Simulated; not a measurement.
System: spinel ZnAl₂O₄. Method: LDA (plane waves, PAW).

Numerical settings: plane-wave cutoff 520 eV, 8×8×8 k mesh, Fermi–Dirac smearing 0.01 eV, scalar-relativistic PAW data made under PBE.

Shape and atoms are relaxed at each volume.

The direct gap at Γ against volume; x = 100 ln(V/9.163 Å³). One gap is withheld.

```tsv
V (Å³/atom)	x	gap (eV)
8.797	-4.08	4.576
8.980	-2.02	4.416
9.163	0.00	4.260
9.347	1.99	4.108
9.530	3.93	?
```

Fit a straight line to the rows shown, give the volume deformation potential and predict the withheld gap.

Means of the 4 rows: x̄ = -1.027, ȳ = 4.3400 eV. Σ(x − x̄)(y − ȳ) = -1.5781 and Σ(x − x̄)² = 20.464, so the slope is -0.0771 eV per unit of x, and dE_g/d ln V = -7.7 eV. At x = 3.93: 4.3400 + (-0.0771) × (3.93 − (-1.027)) = 3.958 eV. The run gives 3.961 eV, 0.003 eV above the line.

The program is a code for electronic structure.
